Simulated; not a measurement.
# ZnF2: stress against strain

ZnF2 (rutile, P4_2/mnm, 12.197 Å³/atom at rest, c along z) under a strain ε along a (axis x), the other axes held. PBE in a plane-wave DFT program (PAW, default set), 420 eV, 7×7×10 Γ-centred mesh, Fermi-Dirac smearing 0.05 eV; ions are relaxed within the symmetry of each cell. Stress is positive for a compressed cell.

Here s stands for strain and y for stress xx.

```
strain (%)  stress xx (GPa)
----------  ---------------
-1.20                  1.37
-0.60                  0.68
0.00                   0.00
0.60                  -0.65
1.20                  -1.28
3.00                      ?
```

**Question.** Fit y against s with a straight line, and predict the withheld value at s = 3.00.

**Answer.** Means: s 0, y 0.024. About the means, the sum of products is -3.9780 and the sum of squares of s is 3.6000; the slope is their ratio. Least squares gives y = 0.024 - 1.1050·s. Residuals (row less fit): 0.020, -0.007, -0.024, -0.011, 0.022; standard error 0.023 (degrees of freedom: 3). The slope gives the elastic constant C11 = 110 ± 1.2 GPa. At the withheld row, y = 0.024 - 1.1050 × 3.0 = -3.291 GPa. The calculation gives -3.03 GPa, 0.261 GPa above the prediction (5.9 % of the range of y in the table). The row lies outside the fitted rows, so this is an extrapolation. From the scatter of the fitted rows alone, a prediction at this place has a standard error of 0.045 GPa, so the miss is 5.8 times that.

One order more, fitted to all 11 runs of the series, follows each within 0.04, so the miss is the next term of a smooth law. Rows are the converged runs of the series near zero and its far end; series whose fitted rows scatter by over a few per cent of the range, as at a crossing or softening among them, aren't shown in this form. Most that stay on the fit to the last digits aren't either.
